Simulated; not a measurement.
## Habitual settings against a tight run: a (100) slab of PtS2 (cut from a parent of space group no. 164; 9 atoms in the cell)

Self-consistent single point.

```
CELL_PARAMETERS angstrom
      3.54661     0.00000     0.00000
      0.00000     5.59371     0.00000
      0.00000     0.00000    18.19550
ATOMIC_POSITIONS crystal
  Pt 0.58333 0.00000 0.38740
  Pt 0.08333 0.00000 0.55630
  Pt 0.58333 0.00000 0.72521
  S  0.08333 0.77966 0.33109
  S  0.58333 0.22034 0.27479
  S  0.58333 0.77966 0.50000
  S  0.08333 0.22034 0.44370
  S  0.08333 0.77966 0.66890
  S  0.58333 0.22034 0.61260
```

Method: PBE, PAW files (plane waves).

Base settings: basis.ecutwfc = 420 eV; kpoints.mp_grid.grid = 6 4 1; hamiltonian.xc = pbe; hamiltonian.pseudopotentials = {kind: paw} (the program's default PAW files); scf.occupations.method = fermi_dirac; scf.occupations.width = 0.05 eV.

Tight run (finer mesh or higher cutoff; not a proven limit): basis.ecutwfc: 420 eV → 590 eV; kpoints.mp_grid.grid: 6 4 1 → 9 6 1; scf.convergence.dr2_threshold: default (1e-07 eV) → 1e-09 eV. It gave Fermi level (on the code's own zero) 2.00 eV; pressure averaged over the cell with its vacuum -1.19 GPa; largest force (vector length) 2.245 eV/Å.

Quick runs, as changes from the base:
- A: the base itself
- B: basis.ecutwfc: 420 eV → 335 eV; kpoints.mp_grid.grid: 6 4 1 → 2 2 1; scf.occupations.method: fermi_dirac → methfessel_paxton; scf.occupations.width: 0.05 eV → 0.5 eV
- C: kpoints.mp_grid.grid: 6 4 1 → 4 4 1; scf.occupations.method: fermi_dirac → gaussian; scf.occupations.width: 0.05 eV → 0.136 eV; scf.convergence.dr2_threshold: default (1e-07 eV) → 0.001 eV
- D: basis.ecutwfc: 420 eV → 210 eV; kpoints.mp_grid.grid: 6 4 1 → 4 4 1; hamiltonian.xc: pbe → lda [LDA (PW92)]
- E: basis.ecutwfc: 420 eV → 250 eV; kpoints.mp_grid.grid: 6 4 1 → 6 6 1; scf.occupations.method: fermi_dirac → methfessel_paxton; scf.occupations.width: 0.05 eV → 0.5 eV

Energies are extrapolated to zero smearing width, which holds to low order in the width alone.

Dashes: energy of D, another energy zero.

† marks runs with another functional, U, potentials or spin treatment: their distance from the tight run is not a convergence error alone.

The count of work is k-points × plane waves × bands × iterations; it is no time. 

The starting cell comes from a database of computed structures (which also holds hypothetical and non-ambient phases and stackings), without a prior relaxation at this level. The slab is cut from that crystal, and its faces are unrelaxed. Its lattice was rescaled in the plane by a random factor within 2.5 % of one. Spin polarisation is off. The two faces of this cut differ, and no dipole correction was used. In the base run, forces exceed 1 eV/Å.

```tsv
run	energy less tight (meV/atom)	largest miss in a force vector (eV/Å)	count of work / tight
A	2.0	0.044	0.32
B	-62.6	1.266	0.070
C	0.4	0.148	0.14
D†	–	1.391	0.074
E	549.6	0.139	0.18
```

Among the runs at the tight run's level, the energy misses run from 0.4 to 549.6 meV/atom.

Left out of this page: 1 run of the series outside the window shown, repeating another row's setting, or not comparable.

Keys are those of the program.
